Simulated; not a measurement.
Starting structure for a constructed model of the (111) surface of fcc Al, a layer of Pt in place of the third plane (bottom of the slab: a bare face, its two planes held).

```
CELL_PARAMETERS angstrom
      2.85810     0.00000     0.00000
     -1.42905     2.47518     0.00000
      0.00000     0.00000    28.00000
ATOMIC_POSITIONS crystal
  Al 0.33333 0.66667 0.28843
  Al 0.66667 0.33333 0.37177
  Al 0.00000 0.00000 0.45511
  Pt 0.33333 0.66667 0.54167
  Al 0.66667 0.33333 0.62823
  Al 0.00000 0.00000 0.71157
```

Computed with PBE (plane waves to 420 eV, PAW).

Set-up: 6 atoms, 11.8 Å thick at the start with caps and adatoms (thin: gaps and levels are the slab's own); mesh 15x15x1; 0.1 eV smearing; dipole correction on; 2 atoms held, the rest relaxed; start symmetry kept, larger cells not searched; no spin, no spin-orbit, no U. Held atoms (counted from 1): 1, 2.

Question: Which atoms move most when this structure relaxes, how far, and what energy is gained?

Answer: the energy falls by 0.65 eV. In PBE it is, or lies within 0.01 eV a 1x1 cell of, the lowest of the 2 structures of its composition computed so far; larger cells were not tried. Moves over a fifth of the largest (Å, atoms counted from 1):

```csv
atom,Δx,Δy,Δz
Al6,0.00,0.00,-0.84
Al5,0.00,0.00,-0.82
Pt4,0.00,0.00,-0.46
```

Path of the relaxation:

| step | E − E_final (eV) | largest force component (eV/Å) |
|---|---|---|
| 1 | 0.647 | 1.308 |
| 2 | 0.308 | 0.598 |
| 3 | 0.168 | 0.311 |
| 4 | 0.081 | 0.216 |
| 5 | 0.022 | 0.087 |
| 6 | 0.001 | 0.036 |
| 7 | 0.000 | 0.007 |
